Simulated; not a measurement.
A 46-atom cell of Os vacancy + Os vacancy in hcp Os, charge 0, off equilibrium (a step of a relaxation). The numbers are results of PBE, PAW (plane waves to 420 eV), not measurements. 4×4×4 shifted k-points, no spin polarisation. The relaxation began from host sites. No random moves were made, so the site's symmetry is held.

```
46
Lattice="8.263 0.000 0.000 0.000 9.541 0.000 0.000 0.000 8.693" Properties=species:S:1:pos:R:3 pbc="T T T"
Os     1.314     0.834     3.259
Os     1.314     3.936     1.088
Os     0.000     1.675     5.436
Os     0.000     3.096     7.603
Os     1.304     0.812     7.590
Os     1.304     3.958     5.449
Os     0.000     6.333     1.095
Os     0.000     7.978     3.252
Os     1.352     5.533     3.274
Os     1.352     8.779     1.073
Os     0.000     6.330     5.435
Os     0.000     7.982     7.605
Os     1.366     5.533     7.616
Os     1.366     8.778     5.423
Os     2.764     1.588     1.090
Os     2.764     3.182     3.257
Os     4.131     0.788     3.269
Os     4.131     3.982     1.077
Os     2.706     1.608     5.412
Os     2.706     3.162     7.628
Os     4.131     0.816     7.585
Os     4.131     3.954     5.455
Os     2.694     6.357     1.091
Os     2.694     7.954     3.255
Os     4.131     5.566     3.264
Os     4.131     8.746     1.082
Os     2.743     6.355     5.435
Os     2.743     7.956     7.604
Os     4.131     5.547     7.604
Os     4.131     8.764     5.435
Os     5.499     1.588     1.090
Os     5.499     3.182     3.257
Os     6.949     0.834     3.259
Os     6.949     3.936     1.088
Os     5.557     1.608     5.412
Os     5.557     3.162     7.628
Os     6.958     0.812     7.590
Os     6.958     3.958     5.449
Os     5.568     6.357     1.091
Os     5.568     7.954     3.255
Os     6.910     5.533     3.274
Os     6.910     8.779     1.073
Os     5.520     6.355     5.435
Os     5.520     7.956     7.604
Os     6.896     5.533     7.616
Os     6.896     8.778     5.423
```

Question: Which atoms (counted from 1) feel the largest forces, and how much energy is released by the end of this relaxation?

Answer: 
```tsv
atom	Fx	Fy	Fz	size (eV/Å)
Os4	0.00	1.16	0.50	1.26
Os3	0.00	-1.16	-0.50	1.26
Os6	0.90	0.29	-0.14	0.96
Os5	0.90	-0.29	0.14	0.96
Os37	-0.90	-0.29	0.14	0.96
Os38	-0.90	0.29	-0.14	0.96
```
Relaxation lowers the energy by 0.28 eV.
